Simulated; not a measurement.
# (MgS)7/(CdS)7 zinc blende (110) superlattice on CdS (MgS and CdS held in this type, which need not be the stable form)

A (110) superlattice of 7 layers of MgS and 7 of CdS (both in the zinc blende type), in-plane lattice that of CdS; the cell holds Mg7S14Cd7 (MgS and CdS held in this type, which need not be the stable form). Offsets are the edge of CdS less that of MgS.

Values marked by level come from PBE (plane waves to 420 eV, PAW); HSE06 (plane waves to 420 eV, PAW). Geometries and values that name no level are of the first. No spin–orbit coupling; PBE gaps are too small against experiment. Its k-point mesh 6×4×1, Fermi–Dirac width 0.01 eV. HSE06 ran on meshes of its own (5×4×5); its edges and gaps are taken over the mesh and over extra points off it, mostly where PBE has its edges.

period: 28.32 Å
in-plane lattice vector: 4.190 Å
strain of bulk MgS held on this lattice, in plane and along the normal: +4.00 %, then -2.97 %
PBE gap of the superlattice over the mesh and listed points off it: 1.43 eV
valence offset, CdS less MgS (PBE): +0.54 eV
valence offset, CdS less MgS (HSE06 edges on the PBE line-up): +0.62 eV

```xyz
28
Lattice="4.1902 0.0000 0.0000 0.0000 5.9253 0.0000 0.0000 0.0000 28.3180" Properties=species:S:1:pos:R:3 pbc="T T T"
Mg     0.0000     0.0169    -0.0063
S      2.0951     1.4030     0.0232
Mg     2.0951     2.9729     1.9456
S      0.0000     4.3840     1.9364
Mg     0.0000     0.0041     3.8947
S      2.0951     1.4241     3.8979
Mg     2.0951     2.9670     5.8523
S      0.0000     4.3875     5.8523
Mg     0.0000     0.0041     7.8100
S      2.0951     1.4241     7.8068
Mg     2.0951     2.9729     9.7590
S      0.0000     4.3840     9.7683
Mg     0.0000     0.0169    11.7109
S      2.0951     1.4030    11.6814
Cd     2.0951     2.9791    13.7203
S      0.0000     4.4823    13.7037
Cd     0.0000     0.0201    15.8116
S      2.0951     1.5085    15.8235
Cd     2.0951     2.9923    17.9153
S      0.0000     4.4740    17.9139
Cd     0.0000     0.0280    20.0113
S      2.0951     1.5107    20.0113
Cd     2.0951     2.9923    22.1073
S      0.0000     4.4740    22.1088
Cd     0.0000     0.0201    24.2110
S      2.0951     1.5085    24.1991
Cd     2.0951     2.9791    26.3024
S      0.0000     4.4823    26.3189
```
